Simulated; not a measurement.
We consider ZrSiO₄ (I4₁/amd, No. 141), described by r²SCAN+SOC (plane waves, PAW).

Settings: plane-wave cutoff 560 eV, 8×8×8 k mesh, Fermi–Dirac smearing 0.01 eV, PAW data made under PBE.

Cell (relaxed with PBEsol):

```
ZrO4Si
1.0
   -3.30818     3.30818     2.98849
    3.30818    -3.30818     2.98849
    3.30818     3.30818    -2.98849
Zr Si O
2 2 8
Direct
  0.00000   0.00000   0.00000
  0.75000   0.25000   0.50000
  0.50000   0.50000   0.00000
  0.25000   0.75000   0.50000
  0.13462   0.31900   0.81562
  0.06900   0.75338   0.68438
  0.50338   0.31900   0.18438
  0.06900   0.38462   0.31562
  0.61538   0.93100   0.68438
  0.68100   0.86538   0.18438
  0.24662   0.93100   0.31562
  0.68100   0.49662   0.81562
```

**Question.** Predict the band gap and smallest direct gap on the k points sampled.

**Answer.** 
* **band gap**: 5.31 eV (indirect)
* **smallest direct gap on the k points sampled**: 5.54 eV

Measured, for comparison: band gap 6 eV (temperature not stated, no zero-point or thermal correction, experimental value as cited; as tabulated in Pruneda and Artacho (2005), arXiv:cond-mat/0410737). Computed (rounded) less measured: band gap -0.69 eV.

Note: cell and atoms aren't relaxed at this level (largest force component 0.34 eV/Å, pressure 0.5 GPa).
